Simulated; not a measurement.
```
CELL_PARAMETERS angstrom
      3.09705     0.00000     0.00000
      0.00000     4.37979     0.00000
      0.00000     0.00000    12.40323
ATOMIC_POSITIONS crystal
  Si 0.00000 0.00094 0.00122
  C  0.50000 0.24000 0.00142
  Si 0.50000 0.49087 0.12490
  C  0.00000 0.74086 0.12345
  Si 0.00000 0.99125 0.24909
  C  0.50000 0.24145 0.25007
  Si 0.50000 0.49125 0.37470
  C  0.00000 0.74145 0.37372
  Si 0.00000 0.99087 0.49889
  C  0.50000 0.24086 0.50034
  Si 0.50000 0.50094 0.62257
  C  0.00000 0.74000 0.62237
  Al 0.00000 0.01746 0.74836
  N  0.50000 0.27716 0.74599
  Al 0.50000 0.51746 0.87543
  N  0.00000 0.77716 0.87779
```

Calculation: PBE (plane waves to 420 eV, PAW). Scalar-relativistic, without spin–orbit coupling; PBE gaps are too small against experiment. Its k-point mesh 8×6×2, Fermi–Dirac width 0.01 eV.

Question: This cell holds two materials in layers. Name them, and give its gap.

Answer: A (110) superlattice of 6 layers of SiC and 2 of AlN (both in the zinc blende type), in-plane lattice that of SiC; the cell holds Si6C6Al2N2 (AlN held in this type, which need not be the stable form).
| Item | Result |
|---|---|
| strain of bulk AlN held on this lattice, in plane and along the normal | -0.53 %, then +0.26 % |
| PBE gap of the superlattice over the mesh and listed points off it | 1.42 eV |
